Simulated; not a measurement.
ZnS, response to strain

The parent structure is ZnS in the wurtzite structure (space group P6_3mc, No. 186).

```xyz
4
Lattice="3.7822 0.0000 0.0000 -1.8911 3.2755 0.0000 0.0000 0.0000 6.2077" Properties=species:S:1:pos:R:3 pbc="T T T"
Zn     0.0000     2.1836     0.0026
Zn     1.8911     1.0918     3.1064
S      0.0000     2.1836     2.3253
S      1.8911     1.0918     5.4291
```

Cartesian axes are those of the cell as printed.

Strains are applied to the cell and any free atomic positions relax; under biaxial strain the out-of-plane vector relaxes too.

Calculations: Kohn–Sham DFT with the PBEsol functional, run with PAW and 420 eV plane waves, without spin-orbit coupling.

```csv
change,electron mass,band gap,ratio −ε⊥/ε∥
base,"0.16 mₑ along c, 0.18 mₑ across (at Γ)",2.15 eV,–
"biaxial strain +0.60 %, plane normal [001], relaxed out of plane","0.16 mₑ out of plane, 0.18 mₑ in plane (at Γ)",2.14 eV,–
"biaxial strain +1.20 %, plane normal [001], relaxed out of plane","0.16 mₑ out of plane, 0.17 mₑ in plane (at Γ)",2.13 eV,0.60
"biaxial strain +1.80 %, plane normal [001], relaxed out of plane","0.16 mₑ out of plane, 0.17 mₑ in plane (at Γ)",2.07 eV,0.60
"biaxial strain +2.40 %, plane normal [001], relaxed out of plane",0.16 mₑ (at Γ),[?],0.60
"biaxial strain +3.00 %, plane normal [001], relaxed out of plane",0.16 mₑ (at Γ),1.95 eV,0.59
```

### Question
Complete the table.

### Answer

- biaxial strain +2.40 %, plane normal [001], relaxed out of plane, band gap: 2.01 eV

Masses are band curvatures over ±0.01 Å⁻¹ around the edge. Whether these cells are dynamically stable was not tested.
